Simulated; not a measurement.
Take CdTe in the rock salt structure (space group Fm-3m, No. 225; relaxed with 0.1 eV smearing) as the base.

```yaml
crystal:
  lattice:
    - [0.00000, 3.06337, 3.06337]
    - [3.06337, 0.00000, 3.06337]
    - [3.06337, 3.06337, 0.00000]
  atoms:
    - { symbol: Cd, position: [0.00000, 0.00000, 0.00000] }
    - { symbol: Te, position: [0.50000, 0.50000, 0.50000] }
```

Cartesian axes are those of the cell as printed.

All numbers come from an electronic-structure code, PBE, PAW, cutoff 420 eV, no spin-orbit coupling.

Now apply this change: every lattice vector is shortened by 2.95 %; the atoms relax in the strained cell.

Predict the stress tensor and what it implies for the stiffness.

Stress of the strained cell less that of the base (GPa, compression positive):
```
    5.2     0.0     0.0
    0.0     5.2     0.0
    0.0     0.0     5.2
```

Then B = −ΔP/(ΔV/V₀) with ΔV/V₀ = -0.0859 gives secant stiffness values (nonlinear terms included at this strain): B ≈ 60 GPa.

As a check, the harmonic strain energy −½ V₀ Δσ:ε is 41 meV/atom; the computed energy rise is 37 meV/atom.

No phonon test of stability was made. All final runs are without spin polarisation. This is not the structure that CdTe has at room temperature and ambient pressure.
